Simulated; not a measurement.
Start from BAs in the zinc blende structure (space group F-43m, No. 216; a = 4.809 Å). Axes: x, y, z lie along the cube axes.

Level of theory: PBE, scalar-relativistic without spin-orbit coupling.

Strains are applied to the cell and any free atomic positions relax.

One change was made to it. Results:

The band gap shrinks by 0.14 eV to 1.07 eV; the energy increases by 3.3 meV/atom; the smallest direct gap decreases by 0.26 eV (3.26 eV → 3.00 eV).

### Question
Which change produced these results?
A) tensor shear ε_xy = +0.57 %
B) tensor shear ε_xy = +1.14 %
C) tensor shear ε_xy = +1.71 %
D) tensor shear ε_xy = +0.86 %
E) tensor shear ε_xy = +2.00 %

### Answer
B, tensor shear ε_xy = +1.14 %. For comparison, the band gap in the other runs: tensor shear ε_xy = +1.71 % gives 0.97 eV; tensor shear ε_xy = +0.57 % gives 1.15 eV; tensor shear ε_xy = +2.00 % gives 0.90 eV; tensor shear ε_xy = +0.86 % gives 1.12 eV.

Whether these cells are dynamically stable was not tested.
